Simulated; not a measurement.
## Effect of biaxial strain +2.08 %, plane normal [111], relaxed out of plane on GaP

Start from GaP in the zinc blende structure (space group F-43m, No. 216; a = 5.3914 Å). Axes: x, y, z lie along the cube axes.

Perturbation: biaxial strain +2.08 %, plane normal [111], relaxed out of plane (Cartesian); in-plane vectors clamped, the third vector and the atoms free.

All numbers come from LDA (PAW, no spin-orbit coupling). Settings: 11×11×11 k-points, 0.05 eV Fermi–Dirac smearing.

The space group goes from F-43m (No. 216) to R3m (No. 160) and the shortest interatomic distance goes up by 0.0036 Å (2.335 Å → 2.338 Å). The energy rises by 11 meV/atom and the pressure (mean of the normal stresses, compression positive) falls by 2.65 GPa (-0.01 GPa → -2.66 GPa). The band gap decreases by 0.31 eV, from 1.38 eV to 1.07 eV and the gap character amounts to indirect, Γ → T. The smallest direct gap falls by 0.44 eV (1.88 eV → 1.44 eV) and the electron mass changes from 1.1 mₑ along k, 0.22 mₑ across (off the special points) to 1.7 mₑ along k, 0.13 mₑ across (at T, the cubic cell's L point along the plane normal). The hole mass amounts to 0.081 mₑ out of plane, 0.77 mₑ in plane (at Γ) and the valence-band top at Γ (three highest levels, from the VBM) changes from 0.00, 0.00, 0.00 eV to 0.00, -0.21, -0.21 eV. The out-of-plane strain comes out as -0.93 % and the ratio −ε⊥/ε∥ is 0.45. The mean in-plane stress (compression positive) amounts to -4.0 GPa.

Final structure (turned so that z lies along the plane normal):

```
GaP
1.0
    3.89159     0.00000     0.00000
    1.94579     3.37021     0.00000
    1.94579    -1.12340     3.08379
Ga P
1 1
Direct
  0.00273   0.99864   0.99591
  0.49727   0.25136   0.75409
```

Effective masses come from finite differences of ±0.01 Å⁻¹. Along k means along the line from Γ to the band edge. Whether these cells are dynamically stable was not tested. k-point labels follow each cell's own Brillouin zone.
